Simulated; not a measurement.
Consider Sn in the diamond structure (space group Fd-3m, No. 227; a = 6.656 Å; relaxed with 0.1 eV smearing). Axes: x, y, z lie along the cube axes.

Method: plane-wave PAW DFT at the PBE level (unnamed code 420 eV), no spin-orbit coupling.

Base values:

```
Item       Result
--------  -------
Pressure  0.0 GPa
```

One thing is altered: biaxial strain +1.25 %, plane normal [111], relaxed out of plane (Cartesian); in-plane vectors clamped, the third vector and the atoms free.

What happens to the energy relative to the base?

The energy goes up by 2.7 meV/atom.

What does the calculation give for the out-of-plane strain after the change?

The out-of-plane strain is -0.68 %.

How does this affect the pressure?

The pressure (mean of the normal stresses, compression positive) goes from zero to -0.6 GPa.

Whether these cells are dynamically stable was not tested.
